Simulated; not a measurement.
**ZnCu2SnSe4, point defects**

Take a 16-atom supercell of ZnCu₂SnSe₄ (space group I-4, No. 82) at its relaxed geometry as the base.

```
CELL_PARAMETERS angstrom
     -5.65817     5.65817     0.00000
      2.82908     2.82908     5.65894
      2.82908     2.82908    -5.65894
ATOMIC_POSITIONS crystal
  Cu 0.00000 0.00000 0.00000
  Cu 0.50000 0.50000 0.50000
  Cu 0.25000 0.50000 0.00000
  Cu 0.75000 0.00000 0.50000
  Zn 0.75000 0.50000 0.00000
  Zn 0.25000 0.00000 0.50000
  Sn 0.00000 0.50000 0.50000
  Sn 0.50000 0.00000 0.00000
  Se 0.00502 0.63512 0.89654
  Se 0.50502 0.13512 0.39654
  Se 0.99498 0.10346 0.36488
  Se 0.49498 0.60346 0.86488
  Se 0.73417 0.63573 0.37431
  Se 0.23417 0.13573 0.87431
  Se 0.26583 0.62569 0.36427
  Se 0.76583 0.12569 0.86427
```

One neutral defect a cell, atoms relaxed at fixed cell.

All numbers come from plane-wave PAW DFT at the PBEsol level (unnamed code 420 eV), no spin-orbit coupling.

| variant | largest displacement of a host atom from its site in the perfect cell | pressure |
|---|---|---|
| perfect supercell | – | 0.0 GPa |
| Pb on a Sn site | 0.11 Å | … |
| Li interstitial (started 2.32 Å from the nearest host atom), unshaken start | 0.11 Å | 2.6 GPa |
| Zn interstitial (started 2.32 Å from the nearest host atom) | … | … |
| Se interstitial (started 2.46 Å from the nearest host atom) | … | 4.1 GPa |

Problem. Some entries are withheld; estimate them.

Solution. 
- Pb on a Sn site, pressure: 1.1 GPa
- Zn interstitial (started 2.32 Å from the nearest host atom), largest displacement of a host atom from its site in the perfect cell: 1.63 Å
- Zn interstitial (started 2.32 Å from the nearest host atom), pressure: 2.5 GPa
- Se interstitial (started 2.46 Å from the nearest host atom), largest displacement of a host atom from its site in the perfect cell: 0.91 Å

In so small a cell the defect repeats every few ångströms: this is an ordered compound, not a dilute defect. A case with no gap was solved on a k-mesh chosen for an insulator, which is coarse for it. The Li interstitial started unshaken, on a site without symmetry; the other defects started slightly shaken. The final runs are not spin-polarised.
